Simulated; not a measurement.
Ga vacancy + O on the N site in metastable zinc-blende GaN: one set of geometries, relaxed with PBE, evaluated (PAW, plane waves to 420 eV, 500 eV under r2SCAN) with PBE, r2SCAN.

Details: 64-site cell; 2×2×2 shifted k-points; start: the Ga site; N 1.97 Å away; energies good to tenths of an eV; relaxed from one start, so a lower configuration may exist.

```
quantity                                                                                                         PBE  r2SCAN
-----------------------------------------------------------------------------------------------  -------------------  ------
host gap (eV)                                                                                                   1.54       …
ε(+1/0) above the VBM (eV)                                                                                     -0.02       …
neutral formation energy against alpha gallium, N2 molecule in a box, O2 molecule in a box (eV)                 2.82       …
largest moment on one atom at charge 0 (μB)                                                                     0.40       …
```

Task: Given the lower rungs, what does r2SCAN give?

Result: 
- host gap (eV), r2SCAN: 1.94
- ε(+1/0) above the VBM (eV), r2SCAN: 0.41
- neutral formation energy against alpha gallium, N2 molecule in a box, O2 molecule in a box (eV), r2SCAN: 3.17
- largest moment on one atom at charge 0 (μB), r2SCAN: 0.45

Under PBE the level lies at the valence-band edge to within the accuracy here, yet the hole added at charge +1 still sits largely near the vacancy: the largest moment on one atom grows from 0.40 to 0.56 μB.

r2SCAN puts ε(+1/0) clearly above the VBM, where PBE puts it at the edge.

The program is a first-principles code.
